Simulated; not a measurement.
By hand: formation energy of the neutral 4 B_C in C (diamond, Fd-3m)

Consider the formation energy of the neutral 4 B_C in C (diamond, Fd-3m). Reaction: 4 B (R-3m) + 212 C (diamond) → cell A.

A: a supercell of 216 sites of C (diamond, Fd-3m) with two times B on a C site (4 C at 1.57–1.60 Å); two times B on a C site (4 C at 1.57–1.62 Å); the closest two of these centres are 3.9 Å apart, the farthest 7.7 Å; spin state with PBE: run without spin.

Setting: static, neutral cells (PAW) whose structures rest at the PBE level. The program runs with its PAW set soft_1. Other levels take these structures. The lattices are those relaxed with PBE, so at other levels the solids can be strained. Larger cells are relaxed from a start prepared with the learned potential CHGNet, on a coarser mesh till forces fall under 0.03 eV/Å, which some starts already meet. A dispersion term (D3(BJ), or D4 for r2SCAN) was computed beside these levels and is taken off wherever the name lacks it. Space groups of crystals are read within 0.01 Å. Mesh and cell size may move defect energies by 0.1 eV or more.

Total energies of the cells in eV, at zero smearing width. They compare only within one column; the weights balance every element.

```
cell         atoms  weight        r2SCAN
-----------  -----  ------  ------------
A: C:4 B_C     216      +1  -53950.98438
B (R-3m)        12    −1/3   -1878.64557
C (diamond)    216  −53/54  -54335.38947
```

r2SCAN: (-53950.98438) − 1/3 × (-1878.64557) − 53/54 × (-54335.38947) = 4.409 eV.
